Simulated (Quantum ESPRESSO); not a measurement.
Quantum ESPRESSO run on ZrSiO₄ (I4_1/amd, 12 atoms in the cell): self-consistent single point.

Method of the run: PBE+U, PseudoDojo standard norm-conserving (PBE) pseudopotentials (plane waves; Quantum ESPRESSO).

```
ZrSiO4
1.0
    3.32779    -3.32779     3.01385
    3.32779     3.32779     3.01385
   -3.32779    -3.32779     3.01385
Zr Si O
2 2 8
Cartesian
  0.00000   0.00000   0.00000
 -3.32779   0.00000   1.50693
  0.00000   0.00000   3.01385
  0.00000   3.32779   1.50693
 -2.10303   3.32779  -1.08077
  0.00000   4.55256   0.42616
 -1.22476   0.00000   1.93308
  0.00000   2.10303   0.42616
 -1.22476   3.32779   2.58769
  0.00000   1.22476   4.09462
  1.22476   3.32779   2.58769
 -3.32779   2.10303   1.08077
```

Reference input (self-consistent single point, DFT, PBE, plane waves, PseudoDojo standard norm-conserving (PBE) pseudopotentials): ecutwfc = 85 Ry; occupations = smearing; smearing = gauss; degauss = 0.0036749 Ry; potentials = {Zr: Zr.upf, Si: Si.upf, O: O.upf}; K_POINTS = automatic 4 4 4 1 1 1; conv_thr = 1e-09 Ry; mixing_beta = 0.3. This run's input differs from it in these lines:

```diff
@@ -42,2 +42,4 @@
 4 4 4  1 1 1
+HUBBARD {atomic}
+U Zr-4d 7
```

Log, with long lists cut:

```
     Self-consistent Calculation

     iteration #  1     ecut=    85.00 Ry     beta= 0.30

     =================== HUBBARD OCCUPATIONS ===================
     ------------------------ ATOM    1 ------------------------
     Tr[ns(  1)] =   2.66860
     eigenvalues:
       0.164  0.252  0.252  0.290  0.377
     ------------------------ ATOM    2 ------------------------
     Tr[ns(  2)] =   2.66860
     eigenvalues:
       0.164  0.252  0.252  0.290  0.377

     Number of occupied Hubbard levels =    5.3372

     total energy              =    -483.62263450 Ry
     estimated scf accuracy    <       4.32636298 Ry

     iteration #  2     ecut=    85.00 Ry     beta= 0.30

     total energy              =    -484.13135981 Ry
     estimated scf accuracy    <       0.33341456 Ry

     iteration #  3     ecut=    85.00 Ry     beta= 0.30

     total energy              =    -484.24611725 Ry
     estimated scf accuracy    <       0.13094156 Ry

   [... 9 blocks of this kind left out ...]

     iteration # 13     ecut=    85.00 Ry     beta= 0.30

     total energy              =    -484.27520547 Ry
     estimated scf accuracy    <          1.9E-09 Ry

     iteration # 14     ecut=    85.00 Ry     beta= 0.30
     End of self-consistent calculation

     =================== HUBBARD OCCUPATIONS ===================
     ------------------------ ATOM    1 ------------------------
     Tr[ns(  1)] =   3.94692
     eigenvalues:
       0.256  0.384  0.384  0.421  0.529
     ------------------------ ATOM    2 ------------------------
     Tr[ns(  2)] =   3.94692
     eigenvalues:
       0.256  0.384  0.384  0.421  0.529

     Number of occupied Hubbard levels =    7.8938

     the Fermi energy is     8.5234 ev

!    total energy              =    -484.27520547 Ry
     estimated scf accuracy    <          4.8E-10 Ry
     smearing contrib. (-TS)   =      -0.00000000 Ry
     internal energy E=F+TS    =    -484.27520547 Ry

     Hubbard energy            =       1.19011926 Ry

     convergence has been achieved in  14 iterations

   [... lines left out ...]

     Total force =     0.030002     Total SCF correction =     0.000020

          total   stress  (Ry/bohr**3)                   (kbar)     P=       51.69
   0.00036123   0.00000000   0.00000000           53.14        0.00        0.00
   0.00000000   0.00036123  -0.00000000            0.00       53.14       -0.00
   0.00000000  -0.00000000   0.00033165            0.00       -0.00       48.79

   JOB DONE.
```

The run converged in 14 iterations. Against the reference run the pressure goes from 0.75 to 5.17 GPa, the largest force goes from 0.132 to 0.273 eV/Å and the gap on the mesh goes from 4.663 to 5.318 eV. The full log also holds: “c_bands:  1 eigenvalues not converged”.

The starting cell comes from a database of computed structures (which also holds hypothetical and non-ambient phases and stackings), without a prior relaxation at this level. Its lattice was rescaled by a random factor within 2.5 % of one. Spin polarisation is off. The U value is a test value. The 4d shell of Zr⁴⁺ is formally empty: the large 4d occupations in the log come from O states that overlap with the non-orthogonalised atomic projectors, and U acts on these too. With a pressure of about 5 GPa the cell is away from its equilibrium volume at this level. The shifted mesh does not hold Γ, so a gap read on it misses any band edge there.

Cost on one core of a shared machine: roughly 3 min.
